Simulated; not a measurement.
Consider a (111) superlattice of 3 double layers of GaSb and 9 of InAs (both in the zinc blende type), in-plane lattice that of InP; the cell holds Ga3Sb3In9As9.

The numbers are results of PBE (plane waves to 420 eV, PAW), not measurements. Scalar-relativistic, without spin–orbit coupling; with elements this heavy it can move edges by tenths of an eV. Its k-point mesh 9×9×1, Fermi–Dirac width 0.01 eV.

Task: Predict its period and gap.

Result: 
- period: 43.89 Å
- in-plane lattice vector: 4.214 Å
- strain of bulk GaSb held on this lattice, in plane and along the normal: -4.09 %, then +1.91 %
- strain of bulk InAs held on this lattice, in plane and along the normal: -3.66 %, then +2.19 %
- PBE gap of the superlattice over the mesh and listed points off it: under 0.05 eV (PBE leaves no gap in either strained bulk, though both materials are semiconductors, so this is no guide to the real gap; nor are the slopes below a guide to the real fields, as charge can move between layers whose bands falsely overlap)
- slope of the mean potential energy in GaSb, going along the normal in the direction from cation to anion in the bonds parallel to it: -1.5 MV/cm × e
- slope of the mean potential energy in InAs, same direction: +0.5 MV/cm × e
